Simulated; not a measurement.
Reference: CuSn (P6_3/mmc), PBEsol, DFPT electron-phonon coupling, linearised Boltzmann equation (plane waves, PAW, scalar-relativistic); geometry: relaxed with this functional, without spin-orbit coupling.

CuSn has the hexagonal space group P6₃/mmc (No. 194), the NiAs type structure, Pearson symbol hP4. Conventional cell: a = b = 4.120 Å, c = 4.974 Å, α = β = 90.00°, γ = 120.00°. Cu on 2a is coordinated by 2 Cu at 2.487 Å and 6 Sn at 2.684 Å. Sn on 2c is coordinated by 6 Cu at 2.684 Å. (Neighbours: up to the widest gap in distance over summed covalent radii, below 1.35, at either atom.)

* **resistivity at 300 K**: 5.7 μΩ·cm
* **mean free path at 300 K**: 17.1 nm
* **electron-phonon coupling λ**: 0.32
* **logarithmic mean phonon energy**: 11.2 meV

Question: Swap Cu for Au, keeping the structure type. How do these values move?

Answer: AuSn (P6_3/mmc): volume per atom 18.3 to 22.5 Å³; resistivity at 300 K rises (5.7 μΩ·cm to 11.4 μΩ·cm); mean free path at 300 K falls (17.1 nm to 10.4 nm); electron-phonon coupling λ rises (0.32 to 0.49); logarithmic mean phonon energy falls (11.2 meV to 6.7 meV).

Question: Swap Cu for Pt, keeping the structure type. How do these values move?

Answer: PtSn (P6_3/mmc): volume per atom 18.3 to 20.0 Å³; resistivity at 300 K rises (5.7 μΩ·cm to 8.9 μΩ·cm); mean free path at 300 K falls (17.1 nm to 14.1 nm); electron-phonon coupling λ stays about the same (0.32 to 0.35); logarithmic mean phonon energy falls (11.2 meV to 9.8 meV).

Moves up to 12 % count as about the same. Metals; harmonic phonons alone scatter; means over directions. The mean free path is weighted by the current that each state carries. Halving the electron mesh moves these values by up to 8 %; q meshes are mostly untested. Some of the runs warned that the eigensolver left states short of its tolerance. Spin-orbit coupling is left out.

Formula and space group known from diffraction (Crystallography Open Database), not checked to be the room-temperature form: AuSn (P6_3/mmc), CuSn (P6_3/mmc), PtSn (P6_3/mmc). The missing spin-orbit coupling matters most for AuSn (P6_3/mmc), PtSn (P6_3/mmc).
